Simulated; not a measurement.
The structure below was relaxed with DFT with PBE, PAW potentials and a 420 eV plane-wave cutoff, without spin-orbit coupling, at pressure 22.5 GPa.

```
CELL_PARAMETERS angstrom
      4.43456     0.00000     0.00000
     -2.21728     3.84044     0.00000
      0.00000     0.00000     5.51485
ATOMIC_POSITIONS crystal
  Mg 0.33333 0.66667 0.93800
  Mg 0.66667 0.33333 0.43800
  Te 0.33333 0.66667 0.43800
  Te 0.66667 0.33333 0.93800
```

Question: Find the space group and the Wyckoff positions.

Answer: Space group P6₃/mmc (No. 194); a = b = 4.4346 Å, c = 5.5149 Å, α = β = 90.00°, γ = 120.00°

| atom | site | symmetry | x | y | z |
|---|---|---|---|---|---|
| Mg | 2d | -6m2 | 0.6667 | 0.3333 | 0.2500 |
| Te | 2c | -6m2 | 0.3333 | 0.6667 | 0.2500 |

Question: Describe the coordination.

Answer: The crystal has 4 atoms in its conventional cell. Cell: a = b = 4.435 Å, c = 5.515 Å, α = β = 90.00°, γ = 120.00°. Mg is coordinated by 3 Te at 2.560 Å and 2 Te at 2.757 Å (trigonal bipyramidal). Te sees 3 Mg at 2.560 Å and 2 Mg at 2.757 Å (trigonal bipyramidal). (Neighbours: up to the widest gap in distance over summed covalent radii, below 1.35, at either atom; cation-cation and far metal-metal contacts left out.)

From pressure 22.5 GPa on, the axis ratios lie over 15 % from the base's, so the cell there is far from its starting form. Spin-orbit coupling, missing from the scalar runs, can matter with Te. Load acts through the strain it causes; cell and atoms are relaxed under it. No phonon test of stability was made. Tetrahedral semiconductors of this kind turn to denser phases somewhere between about 1 and 50 GPa; those were not computed, so compressed cells here can lie past the real transition. Along this pressure series the structure jumps between pressure 15 GPa and pressure 22.5 GPa; cells beyond that are another form of it. The cell was made from MgTe in the wurtzite structure (space group P6_3mc, No. 186) by this change: pressure 22.5 GPa.
